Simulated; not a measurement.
A periodic cell of TaC (rock salt) whose third vector is tilted, so that it holds one planar fault; atoms relaxed along the normal.

```
CELL_PARAMETERS angstrom
      4.47598     0.00000     0.00000
      0.00000     3.16500     0.00000
      0.00000     2.37375    15.82498
ATOMIC_POSITIONS crystal
  Ta 0.00000 0.29680 0.93760
  C  0.50000 0.29523 0.93969
  Ta 0.50000 0.45320 0.06240
  C  0.00000 0.45477 0.06031
  Ta 0.00000 0.88254 0.15661
  C  0.50000 0.88399 0.15468
  Ta 0.50000 0.30925 0.25434
  C  0.00000 0.30892 0.25477
  Ta 0.00000 0.73549 0.35268
  C  0.50000 0.73556 0.35259
  Ta 0.50000 0.16158 0.45123
  C  0.00000 0.16179 0.45095
  Ta 0.00000 0.58842 0.54877
  C  0.50000 0.58821 0.54905
  Ta 0.50000 0.01451 0.64732
  C  0.00000 0.01444 0.64741
  Ta 0.00000 0.44075 0.74566
  C  0.50000 0.44108 0.74523
  Ta 0.50000 0.86746 0.84339
  C  0.00000 0.86601 0.84532
```

k-points: Γ-centred 9×13×3 mesh; occupations: Fermi-Dirac, 0.10 eV; spin polarisation not allowed. No spin-orbit coupling.

Q: By how much is the crystal slipped, and what fault energy does PBE give against the unslipped cell?

A: On the {110} plane the upper crystal moved by 9/12 of 1/2<110>, a shift of (0.00, 2.37) Å; the fault energy is 1530 mJ/m² at the held height of the stack.
